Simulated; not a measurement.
The parent structure is KNbO3 (space group P4mm, No. 99).

Space group P4mm (No. 99); a = b = 3.969 Å, c = 4.067 Å, α = β = γ = 90.00°

```csv
atom,site,symmetry,x,y,z
Nb,1b,4mm,0.5000,0.5000,0.4485
K,1a,4mm,0.0000,0.0000,0.9337
O,1b,4mm,0.5000,0.5000,0.9058
O,2c,2mm.,0.0000,0.5000,0.4090
```

Levels (PAW): PBEsol (420 eV, no spin-orbit coupling); r2SCAN (500 eV, spin-orbit coupling left out); HSE06 (420 eV, scalar-relativistic without spin-orbit coupling).

At the geometry relaxed with PBEsol, these levels gave the following band gaps, in shuffled order: (a) 2.01 eV, (b) 1.57 eV, (c) 2.91 eV.

Task: Match each gap to its level.

Result: (a) r2SCAN; (b) PBEsol; (c) HSE06.

Single points use the geometry relaxed with PBEsol. HSE06 gaps are upper bounds (no full band path). Stability against distortions was not tested. This is not the structure that KNbO3 has at room temperature and ambient pressure.
